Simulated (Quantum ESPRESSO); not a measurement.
**A self-consistent single point of MgH2 (P4_2/mnm, 6 atoms in the cell) with Quantum ESPRESSO**

Method: LDA (PZ), GBRV 1.5 ultrasoft (LDA) pseudopotentials (plane waves; Quantum ESPRESSO).

Input as run:

```fortran
&CONTROL
   calculation = 'scf',
   prefix = 'scf',
   outdir = './work',
   pseudo_dir = './',
   tprnfor = .true.,
   tstress = .true.,
/
&SYSTEM
   ibrav = 6,
   celldm(1) = 8.45971804,
   celldm(3) = 0.6684715716,
   nat = 6,
   ntyp = 2,
   ecutwfc = 40,
   ecutrho = 200,
   occupations = 'smearing',
   smearing = 'gaussian',
   degauss = 0.000734986,
/
&ELECTRONS
   conv_thr = 1.0d-10,
/
ATOMIC_SPECIES
Mg    24.3050  mg_lda_v1.4.uspp.F.UPF
H      1.0080  h_lda_v1.4.uspp.F.UPF
ATOMIC_POSITIONS {crystal}
Mg    0.50000000    0.50000000    0.50000000
Mg    0.00000000    0.00000000    0.00000000
H     0.69557000    0.69557000    0.00000000
H     0.30443000    0.30443000    0.00000000
H     0.80443000    0.19557000    0.50000000
H     0.19557000    0.80443000    0.50000000
K_POINTS {automatic}
8 8 11  0 0 0
```

The program printed (abridged):

```
     G-vector sticks info
     --------------------
     sticks:   dense  smooth     PW     G-vecs:    dense   smooth      PW
     Sum        1137     917    293                19377    13875    2425

     bravais-lattice index     =            6
     lattice parameter (alat)  =       8.4597  a.u.
     unit-cell volume          =     404.7162 (a.u.)^3
     number of atoms/cell      =            6
     number of atomic types    =            2
     number of electrons       =        24.00
     number of Kohn-Sham states=           16
     kinetic-energy cutoff     =      40.0000  Ry
     charge density cutoff     =     200.0000  Ry
     scf convergence threshold =      1.0E-10
     mixing beta               =       0.7000
     number of iterations used =            8  plain     mixing
     Exchange-correlation=  SLA  PZ   NOGX NOGC
                           (   1   1   0   0   0   0   0)

     crystal axes: (cart. coord. in units of alat)
               a(1) = (   1.000000   0.000000   0.000000 )
               a(2) = (   0.000000   1.000000   0.000000 )
               a(3) = (   0.000000   0.000000   0.668472 )

     reciprocal axes: (cart. coord. in units 2 pi/alat)
               b(1) = (  1.000000  0.000000  0.000000 )
               b(2) = (  0.000000  1.000000  0.000000 )
               b(3) = (  0.000000  0.000000  1.495950 )

     ./mg_lda_v1.4.uspp.F.UPF
     Pseudo is Ultrasoft, Zval = 10.0
     Using radial grid of  821 points,  7 beta functions with:
     Q(r) pseudized with  8 coefficients,  rinner =    1.200   1.200   1.200
                                                       1.200   1.200

     ./h_lda_v1.4.uspp.F.UPF
     Pseudo is Ultrasoft, Zval =  1.0
     Using radial grid of  615 points,  2 beta functions with:
     Q(r) pseudized with  8 coefficients,  rinner =    0.700

     atomic species   valence    mass     pseudopotential
     Mg               10.00    24.30500     Mg( 1.00)
     H                 1.00     1.00800     H ( 1.00)

     16 Sym. Ops., with inversion, found ( 8 have fractional translation)

   Cartesian axes

     site n.     atom                  positions (alat units)
         1        Mg     tau(   1) = (   0.5000000   0.5000000   0.3342358  )
         2        Mg     tau(   2) = (   0.0000000   0.0000000   0.0000000  )
         3        H      tau(   3) = (   0.6955700   0.6955700   0.0000000  )
         4        H      tau(   4) = (   0.3044300   0.3044300   0.0000000  )
         5        H      tau(   5) = (   0.8044300   0.1955700   0.3342358  )
         6        H      tau(   6) = (   0.1955700   0.8044300   0.3342358  )

     number of k points=    90  Gaussian smearing, width (Ry)=  0.0007
                       cart. coord. in units 2pi/alat
        k(    1) = (   0.0000000   0.0000000   0.0000000), wk =   0.0028409
        k(    2) = (   0.0000000   0.0000000   0.1359954), wk =   0.0056818
        k(    3) = (   0.0000000   0.0000000   0.2719909), wk =   0.0056818
   [... 87 lines left out ...]

     Dense  grid:    19377 G-vectors     FFT dimensions: (  40,  40,  30)

     Smooth grid:    13875 G-vectors     FFT dimensions: (  36,  36,  24)

     Initial potential from superposition of free atoms

     starting charge      23.3996, renormalised to      24.0000

     Self-consistent Calculation

     iteration #  1     ecut=    40.00 Ry     beta= 0.70
     Davidson diagonalization with overlap
     ethr =  1.00E-02,  avg # of iterations =  5.4

     total energy              =    -254.70721470 Ry
     estimated scf accuracy    <       0.54629651 Ry

     iteration #  2     ecut=    40.00 Ry     beta= 0.70
     Davidson diagonalization with overlap
     ethr =  2.28E-03,  avg # of iterations =  2.0

     total energy              =    -254.80818280 Ry
     estimated scf accuracy    <       0.01119327 Ry

     iteration #  3     ecut=    40.00 Ry     beta= 0.70
     Davidson diagonalization with overlap
     ethr =  4.66E-05,  avg # of iterations =  3.9

     total energy              =    -254.80945976 Ry
     estimated scf accuracy    <       0.00033367 Ry

   [... 2 blocks of this kind left out ...]

     iteration #  6     ecut=    40.00 Ry     beta= 0.70
     Davidson diagonalization with overlap
     ethr =  6.33E-10,  avg # of iterations =  2.0

     total energy              =    -254.80946874 Ry
     estimated scf accuracy    <       0.00000002 Ry

     iteration #  7     ecut=    40.00 Ry     beta= 0.70
     Davidson diagonalization with overlap
     ethr =  7.32E-11,  avg # of iterations =  2.0

     End of self-consistent calculation

          k = 0.0000 0.0000 0.0000 (  1715 PWs)   bands (ev):

   -71.2142 -71.2131 -38.6623 -38.6623 -38.6459 -38.6459 -38.6312 -38.6283
    -5.0011   0.1859   0.1859   1.2264   6.0756   6.5706  10.6746  10.6746

          k = 0.0000 0.0000 0.1360 (  1731 PWs)   bands (ev):

   -71.2140 -71.2129 -38.6618 -38.6618 -38.6457 -38.6457 -38.6342 -38.6314
    -4.8735   0.2725   0.2725   1.2367   6.2137   6.6182  10.7555  10.7555

   [... 88 blocks of this kind left out ...]

     the Fermi energy is     2.4618 ev

!    total energy              =    -254.80946874 Ry
     estimated scf accuracy    <          6.3E-11 Ry
     smearing contrib. (-TS)   =      -0.00000000 Ry
     internal energy E=F+TS    =    -254.80946874 Ry

     The total energy is F=E-TS. E is the sum of the following terms:
     one-electron contribution =    -219.27106143 Ry
     hartree contribution      =     105.40158560 Ry
     xc contribution           =     -35.67295909 Ry
     ewald contribution        =    -105.26703382 Ry

     convergence has been achieved in   7 iterations

     Forces acting on atoms (cartesian axes, Ry/au):

     atom    1 type  1   force =     0.00000000    0.00000000   -0.00000000
     atom    2 type  1   force =     0.00000000    0.00000000   -0.00000000
     atom    3 type  2   force =     0.00005457    0.00005457   -0.00000000
     atom    4 type  2   force =    -0.00005457   -0.00005457   -0.00000000
     atom    5 type  2   force =    -0.00005457    0.00005457    0.00000000
     atom    6 type  2   force =     0.00005457   -0.00005457    0.00000000

     Total force =     0.000154     Total SCF correction =     0.000000

          total   stress  (Ry/bohr**3)                   (kbar)     P=      -14.10
  -0.00009363   0.00000000   0.00000000          -13.77        0.00        0.00
   0.00000000  -0.00009363   0.00000000            0.00      -13.77        0.00
   0.00000000   0.00000000  -0.00010030            0.00        0.00      -14.75

   JOB DONE.
```

The run converged in 7 iterations.

The starting cell comes from a database of computed structures (which also holds hypothetical and non-ambient phases and stackings), without a prior relaxation at this level.
